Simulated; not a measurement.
**The (100) surface of theta Al2O3 (a metastable polymorph) in its 1x1 cell (cut with top plane Al + 2 O, bottom plane Al + 2 O), outermost plane spacing 0.16 Å in the ideal cut**

These are HSE06, at the PBE geometry (plane waves to 420 eV, PAW) values and carry that method's errors.

Slab: 30 atoms, Al12O18, 15.6 Å thick at the start; k 5x3x1, smearing 0.025 eV, dipole-corrected; single point; on the structure that PBE left under its start's symmetry; no spin, no spin-orbit, no U.

- surface energy (mean of both faces): 0.74 J/m²
- ionisation potential (bulk valence edge below the top vacuum level): 7.90 eV
- cost: very roughly 12 core-minutes
